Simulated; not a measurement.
**A computed series for hypothetical cubic perovskite NaCoBr3: pressure series**

Start from NaCoBr3 in the cubic perovskite structure (space group Pm-3m, No. 221; ferromagnetic; a hypothetical phase, not in the database extracts checked).

```yaml
crystal:
  lattice:
    - [4.96874, 0.00000, 0.00000]
    - [0.00000, 4.96874, 0.00000]
    - [0.00000, 0.00000, 4.96874]
  atoms:
    - { symbol: Na, position: [0.00000, 0.00000, 0.00000] }
    - { symbol: Co, position: [0.50000, 0.50000, 0.50000] }
    - { symbol: Br, position: [0.00000, 0.50000, 0.50000] }
    - { symbol: Br, position: [0.50000, 0.50000, 0.00000] }
    - { symbol: Br, position: [0.50000, 0.00000, 0.50000] }
```

Cell and atoms are relaxed at each pressure.

Level of theory: PBEsol, without spin-orbit coupling.

```csv
pressure (GPa),volume per atom (Å³/atom)
-2,26.422
-1,25.283
0,24.534
1.8,23.328
4.2,22.072
9,?
18,18.624
```

Question: Fit the third-order Birch–Murnaghan form P(V) = (3B₀/2)[(V₀/V)^(7/3) − (V₀/V)^(5/3)]·[1 + (3/4)(B₀′ − 4)((V₀/V)^(2/3) − 1)] (squares taken in P) to the rows shown and predict the withheld row.

Answer: Least squares on the printed values gives V₀ = 24.469 Å³/atom, B₀ = 31.6 GPa, B₀′ = 5.4; this predicts 20.501 Å³/atom, and the run gives 20.346 Å³/atom, 0.155 lower.

Load acts through the strain it causes; cell and atoms are relaxed under it. Stability against distortions was not tested. No other phases were tried under pressure. No Hubbard U is applied and the magnetic state is the run's own (NaCoBr3 ferromagnetic); other magnetic orders, which need larger cells, were not tried and can change the gap. Many cubic perovskites are stable only at high temperature; tilts and polar distortions were not tested.
